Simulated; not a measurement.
Consider a (110) superlattice of 1 layers of BeS and 5 of ZnO (both in the zinc blende type), in-plane lattice that of ZnO; the cell holds Be1S1Zn5O5 (ZnO held in this type, which need not be the stable form).

The numbers are results of PBE (plane waves to 420 eV, PAW), not measurements. No spin–orbit coupling; PBE gaps are too small against experiment. Its k-point mesh 7×5×3, Fermi–Dirac width 0.01 eV.

Task: Predict its period and gap.

Result: 
```
Item                                                                                   Result
----------------------------------------------------------------------  ---------------------
period                                                                                 9.74 Å
in-plane lattice vector                                                               3.266 Å
strain of bulk BeS held on this lattice, in plane and along the normal  -5.29 %, then +3.06 %
PBE gap of the superlattice over the mesh and listed points off it                    0.43 eV
```
